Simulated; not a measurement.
## MoSi2 under a change: x(Os) = 0.5, 12 atoms, P2_1/m

The reference is MoSi2 (space group I4/mmm, No. 139; a = 3.217 Å, c = 7.873 Å).

The other end (x = 1) is OsSi2 (space group I4/mmm, No. 139; a hypothetical phase, not in the database extracts checked): 13.58 Å³/atom, gap zero; this end may not be an ambient phase.

The change: Os replaces 50.0 % of the Mo, ordered in a cell of 12 atoms (starting symmetry P2_1/m) and fully relaxed. The relaxation carried the cell well away from the MoSi2 structure: its edges went from 4.55, 4.55 and 7.88 Å to 4.63, 4.43 and 8.19 Å. The mixing energy and the volume deviation therefore include a structural rearrangement, not only the exchange of Mo for Os on a fixed structure type.

Computed with PBE/PAW, no spin-orbit coupling. k-mesh 10×11×6 (Γ-centred); smearing 0.05 eV (Fermi–Dirac), for the changed cell.

| quantity | base | changed | shift |
|---|---|---|---|
| volume per atom | 13.58 Å³ | 13.90 Å³ | +0.32 Å³ |
| shortest interatomic distance (base: Si–Si; changed: Os–Si) | 2.596 Å | 2.390 Å | -0.207 Å |
| band gap | zero | zero | – |
| mixing energy (to 0.01 eV only: unlike meshes or grids) (against an end that may be hypothetical) | – | -0.11 eV/atom | – |
| deviation of the volume from the linear (Vegard-type) interpolation | – | +2.3 % | – |

Each cell is one ordered arrangement of few atoms, which overstates ordering effects compared with a random alloy. Spin-orbit coupling, missing from the scalar runs, can matter with Os. No symmetry-breaking start was tried, so stability is untested. The final runs are not spin-polarised. Whether a small gap is open or closed can change with the level of theory.
